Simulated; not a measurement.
We consider Ti₂O₃ (P2₁/m, No. 11, 10 atoms in the cell; start mp-1101295; a measured phase of this formula has another space group), described by r²SCAN+rVV10 (PAW).

Settings: plane-wave cutoff 560 eV, 8×12×6 k mesh (along the axes of the cell as run), Fermi–Dirac smearing 0.01 eV, no spin polarisation, scalar-relativistic PAW data made under PBE.

Cell (relaxed at this level):

```cif
data_O6Ti4
_chemical_formula_sum 'Ti4 O6'
_space_group_name_H-M_alt 'P21/m'
_space_group_IT_number 11
_space_group_name_Hall '-P 2yb'
_cell_length_a 5.12557
_cell_length_b 2.99659
_cell_length_c 7.17543
_cell_angle_alpha 90.000
_cell_angle_beta 101.328
_cell_angle_gamma 90.000
loop_
_atom_site_label
_atom_site_type_symbol
_atom_site_symmetry_multiplicity
_atom_site_Wyckoff_symbol
_atom_site_fract_x
_atom_site_fract_y
_atom_site_fract_z
_atom_site_occupancy
Ti1 Ti 2 e 0.16087 0.25000 0.65868 1
Ti2 Ti 2 e 0.26844 0.25000 0.02393 1
O1 O 2 e 0.93904 0.25000 0.15227 1
O2 O 2 e 0.21136 0.75000 0.50191 1
O3 O 2 e 0.48197 0.75000 0.16925 1
```

Q: Give the computed band gap, smallest direct gap on the k points sampled and direct gap at Γ.

A: 
- band gap = 0.32 eV (indirect)
- smallest direct gap on the k points sampled = 0.50 eV
- direct gap at Γ = 1.15 eV

Static lattice: no zero-point or thermal effects.

Computing time: roughly 6 core-minutes.

A start named mp-… is a Materials Project structure, which need not be a measured phase.

The program is a code for electronic structure.
